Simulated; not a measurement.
Ir: response to strain

Start from Ir in the fcc (Cu type) structure (space group Fm-3m, No. 225; relaxed with 0.1 eV smearing).

```
Ir
1.0
    0.00000     1.93579     1.93579
    1.93579     0.00000     1.93579
    1.93579     1.93579     0.00000
Ir
1
Direct
  0.00000   0.00000   0.00000
```

Cartesian axes are those of the cell as printed.

Strains are applied to the cell and any free atomic positions relax.

Method: PBE (PAW; 420 eV plane waves; without spin-orbit coupling).

Notes on the quantities. energy relative to the base: free energy F; pressure: mean of the normal stresses, compression positive.

```tsv
case	energy relative to the base	shortest interatomic distance	pressure
base	0 meV/atom	2.738 Å	0.0 GPa
uniaxial strain ε_zz = −3.00 %	+25 meV/atom	2.697 Å	11.6 GPa
uniaxial strain ε_zz = −2.50 %	+17 meV/atom	2.704 Å	9.5 GPa
uniaxial strain ε_zz = −2.00 %	+11 meV/atom	2.710 Å	7.5 GPa
uniaxial strain ε_zz = −1.00 %	+2.7 meV/atom	2.724 Å	3.6 GPa
uniaxial strain ε_zz = −0.50 %	+0.7 meV/atom	2.731 Å	1.8 GPa
uniaxial strain ε_zz = +0.50 %	+0.7 meV/atom	2.738 Å	-1.7 GPa
uniaxial strain ε_zz = +1.00 %	+2.6 meV/atom	2.738 Å	-3.3 GPa
uniaxial strain ε_zz = +1.50 %	+5.7 meV/atom	2.738 Å	-4.9 GPa
uniaxial strain ε_zz = +2.50 %	+16 meV/atom	2.738 Å	-7.9 GPa
```

No phonon test of stability was made. The final runs are not spin-polarised.
